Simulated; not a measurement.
## A self-consistent single point of CrBrO (Pmm2, 6 atoms in the cell) with the unnamed code

Level of theory: PBEsol+U, default PAW files made with PBE (plane waves; the unnamed code).

This input was run:

Unnamed-code input:
```yaml
crystal:
  lattice:
    - [3.36944300, 0.00000000, 0.00000000]
    - [0.00000000, 3.96850400, 0.00000000]
    - [0.00000000, 0.00000000, 8.91361600]
  atoms:
    - { symbol: Cr, position_ang: [0.00000000, 0.00000000, 5.34940859], spin: 3.0 }
    - { symbol: Cr, position_ang: [1.68472150, 1.98425200, 3.61420388], spin: 3.0 }
    - { symbol: Br, position_ang: [0.00000000, 1.98425200, 1.73200472] }
    - { symbol: Br, position_ang: [1.68472150, 0.00000000, 7.18161128] }
    - { symbol: O, position_ang: [1.68472150, 0.00000000, 4.04963402] }
    - { symbol: O, position_ang: [0.00000000, 1.98425200, 4.86398198] }
basis:
  ecutwfc: 420.0
kpoints:
  mp_grid: { grid: [5, 4, 2] }
hamiltonian:
  xc: pbesol
  pseudopotentials: { kind: paw }
  hubbard: { sites: [{ species: Cr, l: d, u_eff: 3.7 }] }
magnetization:
  spin_polarized: true
scf:
  occupations: { method: fermi_dirac, width: 0.02 }
output:
  forces: true
  eigenvalues: true
  stress: true
```

Output, abridged:

```
WARN dft: RAYON_NUM_THREADS=1 ignored (pool sized by the plan → 1); use --threads N
Cr: projections on atomic orbitals take those of the free atom [Ne] 3s2 3p6 3d5 4s1, of charge +0.00 (hamiltonian.pseudopotentials.projection_atoms) …
Br: projections on atomic orbitals take those of the free atom [Ar 3d10] 4s2 4p5, of charge +0.00 (hamiltonian.pseudopotentials.projection_atoms) …
O: projections on atomic orbitals take those of the free atom [He] 2s2 2p4, of charge +0.00 (hamiltonian.pseudopotentials.projection_atoms) …
Pseudopotentials: kind: paw
Pseudopotential: Cr, paw, valence charge 14
Pseudopotential: Br, paw, valence charge 7
Pseudopotential: O, paw, valence charge 6
Crystal: 6 atoms, lattice volume = 119.190 Å³
Basis set: ecut = 420 eV, 2347 PW (Γ), exchange–correlation on 48×54×120 points (8 copies of the dense FFT grid, shifted against one another)
Bands: 36, of which v1, the nominal top of the filled ones, is band 27 counted from 1 (26 counted from 0)
Symmetry: 4 space group operations
Space group: Pmm2 (ITA 25), of the structure as read, at distance tolerance 4.9e-5 Å
Magnetic group: BNS 25.57 (UNI 155), of the structure as read, at distance tolerance 4.9e-5 Å
k-points: 18 of 40
PAW frozen core: Cr, regenerated for the run's functional, and the local potential with it
PAW frozen core: Br, regenerated for the run's functional, and the local potential with it
PAW frozen core: O, regenerated for the run's functional, and the local potential with it
Initial density: superposition of atomic densities (chi_scale 0.1, normalization cell, long waves kept (reshape's long-wave potential 0.08 eV rms))
Starting moments: Σ|m| = 6 μB on 2 of 6 sites
Initial wavefunctions: pseudopotential atomic-orbital guess
Eigensolver: davidson
Functional: x = pbesol(κ = 0.804, μ = 0.12345679012345678), c = pbesol(β = 0.046)
iter 1 solved again at ethr=2.29e-3 eV; its pass at ethr=3.10e-3 eV (dr2=1.24e0 eV) is discarded
SCF iter   1: F=—  HF=-13289.301453 eV  |F-HF|=—  |Δ(HF+E_count)|=         —  Δρ=3.29e-2 (↑3.29e-2 ↓2.23e-2)  dr2=1.28e0  dr2_m=5.18e-1  M=6.000 μB ∫|m|=7.420 μB  β_m=1.00  ethr=2.29e-3  ⟨swp⟩=1.0  Hψ=7105  notcnv=0
all-band conjugate gradients solve this SCF's bands
preconditioner: auto → Kerker (q_TF=auto, 2.391 Å⁻¹)
spin=Collinear: Kerker preconditioning applied to the charge; magnetization (m = ρ↑ − ρ↓) channel mixes plain (no charge-response kernel on spin).
SCF iter   2: F=—  HF=-13290.566197 eV  |F-HF|=—  |Δ(HF+E_count)|=    1.26e0  Δρ=1.68e-2 (↑1.68e-2 ↓1.18e-2)  dr2=8.26e-1  dr2_m=1.81e-2  M=6.000 μB ∫|m|=7.530 μB  β_m=0.30  ethr=2.29e-3  ⟨swp⟩=2.1  Hψ=1896  notcnv=0
preconditioner: auto → Resta (q_TF=auto, 2.391 Å⁻¹)
   [... lines left out ...]
SCF iter  19: F=—  HF=-13291.752239 eV  |F-HF|=—  |Δ(HF+E_count)|=   5.11e-5  Δρ=9.15e-5 (↑9.15e-5 ↓5.36e-5)  dr2=9.29e-6  dr2_m=3.88e-6  M=6.000 μB ∫|m|=6.976 μB  β_m=0.75  ethr=8.32e-8  ⟨swp⟩=2.6  Hψ=2328  notcnv=0  defer=67
SCF iter  20: F=—  HF=-13291.752241 eV  |F-HF|=—  |Δ(HF+E_count)|=   1.87e-6  Δρ=4.96e-5 (↑4.96e-5 ↓1.72e-5)  dr2=4.37e-6  dr2_m=4.27e-7  M=6.000 μB ∫|m|=6.973 μB  β_m=0.69  ethr=1.72e-8  ⟨swp⟩=2.1  Hψ=1836  notcnv=0  defer=67
SCF iter  21: F=—  HF=-13291.752240 eV  |F-HF|=—  |Δ(HF+E_count)|=   4.61e-7  Δρ=2.07e-5 (↑2.07e-5 ↓6.95e-6)  dr2=7.82e-7  dr2_m=7.51e-8  M=6.000 μB ∫|m|=6.973 μB  β_m=0.68  ethr=8.09e-9  ⟨swp⟩=2.2  Hψ=1909  notcnv=0  defer=67
SCF iter  22: F=-13291.752240 eV  HF=-13291.752240 eV  |F-HF|=3.04e-9  |Δ(HF+E_count)|=   2.14e-8  Δρ=2.82e-6 (↑2.82e-6 ↓1.71e-6)  dr2=1.41e-8  dr2_m=2.48e-9  M=6.000 μB ∫|m|=6.973 μB  ethr=1.85e-10  ⟨swp⟩=9.8  Hψ=5837  notcnv=0
SCF 1 converged in 22 iterations: F = -13291.752240 eV  dr2 = 1.41e-8
SCF converged after 22 iterations
Magnetization: 6.0000 μB (30.0000 up, 24.0000 down)
Absolute magnetization: 6.9691 μB (∫|ρ↑−ρ↓|, with the PAW one-centre terms)
Spin contamination: 0.1733 ħ² per cell (⟨S²⟩ above its minimum at these occupations)
Per-site moments (μB) at R_I (Å): [(2.6248863659612263, 0.8426411832367935), (2.6056285807122292, 0.8379798566984707), (-0.08656767027290452, 1.0419982057624995), (-0.07920550517704746, 1.0267234571120356), (-0.11385796401461487, [...]
Free energy (F): -13291.752240 eV
Harris-Foulkes:  -13291.752240 eV  (|F-HF|=3.04e-9)
Internal energy: -13291.752240 eV  (E = F + TS)
E sigma→0 (E₀):  -13291.752240 eV
Fermi energy:    5.361656 eV
--- Per-component energies (eV) ---
  E_band       = -749.563387
  E_kinetic    = 1287.297729
  E_local      = -9418.794408  (includes V_loc(G=0)·N_el)
  E_nonlocal   = 401.477963
  E_hartree    = 4150.294581
  E_xc         = -939.924035
  E_vxc        = -741.659097  (∫ρ·V_xc dr)
  E_hubbard    = 3.836825  (on-site DFT+U / exact-exchange correction)
  E_vhub       = -8.508337  (the Hubbard potential's part of the band-sum identity)
  E_paw        = -7045.105162  (= ΣΔE_a)
  E_vpaw       = -569.973869  (= ΣTr[D̂ρ^β])
  E_aug_tail   = 0.005380  (compensation charges beyond the density's cutoff)
  E_ewald      = -1731.416227
  E_core_change = 0.575115  (= ΣΔE_core)
  E_smearing   = -0.000000  (= −TS)
  E_closure    = -0.000000  (closes the sum)
  Σ components = -13291.752240   (vs F -13291.752240, Δ=0.00e0)
--- Forces (eV/Å), atoms counted from 1 ---
  atom   1  Cr    -0.00000000     0.00000000    -1.11226390
  atom   2  Cr     0.00000000     0.00000000     0.30932101
  atom   3  Br     0.00000000     0.00000000     0.50176354
  atom   4  Br    -0.00000000     0.00000000    -0.17808216
  atom   5  O      0.00000000     0.00000000     0.57714582
  atom   6  O     -0.00000000     0.00000000    -0.09794349
  max |Σ_I F_I| component: 5.92e-5 eV/Å
--- Stress (GPa, compression-positive) ---
       -5.971471       0.000000      -0.000000
        0.000000      -6.636694       0.000000
       -0.000000       0.000000      -4.783599
  P = ⅓ Tr σ = -5.7973 GPa (-57.973 kbar)
  The stress holds the Pulay correction. Without it, at fixed plane waves, as pw.x and ABINIT print it: P = -6.0503 GPa
--- Band table (eV; the first three rows and the last of 36) ---
  k-point 0 ↑: bands = ["-67.9843", "-67.9301", "-39.4232", "-39.4177", "-39.4078", "-39.3595", "-39.3521", "-39.3432", "-13.4257", "-12.1952", "-9.5416", "-9.3170", "-1.2025", "-1.0136", "0.1556", "0.3325", "1.4780", "1.5105", "1.7367", "1.9562", [...]
  k-point 1 ↑: bands = ["-67.9843", "-67.9300", "-39.4232", "-39.4177", "-39.4078", "-39.3595", "-39.3521", "-39.3432", "-13.4253", "-12.1953", "-9.5588", "-9.2956", "-1.2024", "-1.0757", "0.2297", "0.3329", "1.4682", "1.5105", "1.7326", "2.1140", [...]
  k-point 2 ↑: bands = ["-67.9851", "-67.9312", "-39.4275", "-39.4160", "-39.4121", "-39.3611", "-39.3519", "-39.3409", "-13.1897", "-12.2835", "-9.4851", "-9.2606", "-1.4890", "-0.4430", "-0.1403", "0.1380", "0.6771", "1.2892", "1.5241", "1.8452", [...]
  k-point 17 ↓: bands = ["-64.7973", "-64.7549", "-36.3515", "-36.3467", "-36.2786", "-36.2665", "-36.2125", "-36.1627", "-12.6159", "-12.5194", "-9.0255", "-8.8092", "-0.5708", "-0.5659", "1.2243", "1.4156", "1.4863", "1.4988", "1.7126", "1.8065", [...]
Occupation matrices written to occupation_matrices
```

The run converged in 22 iterations.

The starting cell comes from a database of computed structures (which also holds hypothetical and non-ambient phases and stackings), without a prior relaxation at this level. Its lattice was rescaled by up to half a per cent. One atom was moved a little off its site on purpose. The magnetic order is the one reached from the typed start; others were not searched systematically. With U or open f shells several self-consistent states can exist. With a pressure of about -6 GPa the cell is away from its equilibrium volume at this level. Forces in this geometry exceed 1 eV/Å. The unnamed code's pressure includes its estimate of the finite-basis (Pulay) stress.

These are the values that this program gave, and no reference: magnets with a U can end in a higher state.
